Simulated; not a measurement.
**(In,Ga)2O3: Ga$_{7}$InO$_{12}$**

A 40-atom cell of (In,Ga)2O3 started in the bixbyite structure, site fractions In 0.125, Ga 0.875, short-range order +0.05 in the first shell of the mixed sites (0 is random, a negative value favours unlike neighbours), space group P1 at the end.

The mixing enthalpy is taken against the end members in the bixbyite type (which need not be the stable form of Ga2O3), relaxed in the same cell and mesh.

All values below come from PBE (plane waves to 420 eV, PAW). Spin–orbit coupling is left out; PBE gaps are too small against experiment. Its k-point mesh 3×3×3, Fermi–Dirac width 0.01 eV.

volume per atom: 10.77 Å³
Ga–O bonds: 2.035 Å on average, from 1.941 to 2.140 (84)
In–O bonds: 2.167 Å on average, from 2.090 to 2.222 (12)
mixing enthalpy per site of the mixed sublattice: 44 meV
departure of the mean lattice parameter from Vegard's line: under 0.15 %, inside the noise of the relaxations
PBE gap over the mesh and listed points off it: 1.93 eV

```
CELL_PARAMETERS angstrom
     -4.75490     4.73562     4.78376
      4.71220    -4.74042     4.74587
      4.79244     4.77797    -4.78856
ATOMIC_POSITIONS crystal
  Ga 0.49739 0.99963 0.99892
  Ga 0.49496 0.49233 0.49947
  Ga 0.99723 0.50455 0.00090
  Ga 0.00750 0.00308 0.49943
  Ga 0.71533 0.46057 0.25042
  Ga 0.75379 0.29424 0.53847
  Ga 0.25385 0.21125 0.96379
  In 0.52949 0.74436 0.27909
  Ga 0.96562 0.25074 0.22039
  In 0.78887 0.03745 0.75354
  Ga 0.74936 0.78226 0.03239
  Ga 0.46344 0.25238 0.71462
  Ga 0.24018 0.71162 0.46388
  Ga 0.03858 0.74921 0.78578
  Ga 0.28272 0.53413 0.74499
  Ga 0.21142 0.96658 0.24856
  O  0.50345 0.22671 0.95260
  O  0.45557 0.22324 0.45302
  O  0.27301 0.00039 0.04593
  O  0.04515 0.49928 0.77171
  O  0.23100 0.27757 0.73362
  O  0.45837 0.44081 0.22846
  O  0.72789 0.22968 0.27640
  O  0.01183 0.95463 0.72489
  O  0.78109 0.72225 0.26205
  O  0.54493 0.54097 0.77052
  O  0.73033 0.00042 0.97064
  O  0.95461 0.49837 0.23058
  O  0.52232 0.75924 0.54412
  O  0.26440 0.77070 0.72230
  O  0.95074 0.73184 0.99138
  O  0.23456 0.96067 0.50672
  O  0.77489 0.55112 0.54761
  O  0.48983 0.76431 0.02513
  O  0.06306 0.28564 0.01959
  O  0.78091 0.05385 0.49516
  O  0.22084 0.44859 0.45885
  O  0.25536 0.73223 0.22409
  O  0.00700 0.04642 0.27500
  O  0.72912 0.28670 0.77501
```
